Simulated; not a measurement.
For MgB2 (P6/mmm), PBEsol, DFPT electron-phonon coupling, linearised Boltzmann equation gives a transport coupling λ_tr = 0.536 and a Drude plasma energy ħω_p = 7.23 eV along y (a = (3.07, 0.00, 0.00) Å; b = (-1.53, 2.66, 0.00) Å; c = (0.00, 0.00, 3.49) Å).

Estimate the resistivity at 300 K from the high-temperature formula ρ = 2π λ_tr k_B T / (ħ ε₀ ω_p²), and say how the full Boltzmann solution compares.

The scattering rate is 1/τ = 2π λ_tr k_B T/ħ = 1.32e14 s⁻¹ and ω_p = 1.10e16 s⁻¹, so ρ ≈ 12.4 μΩ·cm. The Boltzmann solution gives 5.94 μΩ·cm, 0.48 times the estimate; it lies lower because k_BT is not large against the phonon energies and the solution lets the distribution adjust.

A metal at this level (no band gap). Only scattering by harmonic phonons is included (no impurities, grain boundaries, electron-electron scattering or thermal expansion). Spin-orbit coupling is left out. The self-energy correction of the phonons between q points moved λ by 4 %. The squared frequency of the phonon mode least converged on the k mesh is uncertain by 16 %. Halving the electron mesh (32x32x24) moves the resistivity by up to 3 % at 300 K, the coupling by up to 1 %. Smearing 0.20 eV; phonons on a 5x5x4 q mesh, which this run doesn't test.
